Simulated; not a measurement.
Se on the Si site (Se_Si) in silicon (start: the Si site; 64-site cell, 2×2×2 shifted sampling), host crystal and elements as references (Δμ(Si) = 0.00 eV, Δμ(Se) = 0.00 eV; Se taken from its element, since no compound that bounds it was computed at this level; only phases computed here count, gases as isolated molecules at 0 K). Level of theory: PBE, PAW (plane waves to 420 eV). In charge state +1 (moment 1.0 μB) the formation energy is 0.82 eV with the Fermi level at the valence-band maximum; take the Fermi level 0.20 eV above it, where this charge is the stable one. The crystal has 4.89 × 10^22 Si sites per cm³.

Question: Estimate the equilibrium concentration at 1300 K in the dilute limit, leaving out vibrational entropy and degeneracy.

Answer: E_f = 0.82 + (+1)(0.2) = 1.02 eV; kT = 0.1120 eV; c = N exp(−E_f / kT) = 4.89 × 10^22 × exp(−9.1) ≈ 5 × 10^18 cm^-3. An error of 0.2 eV in E_f moves this by a factor of 6.
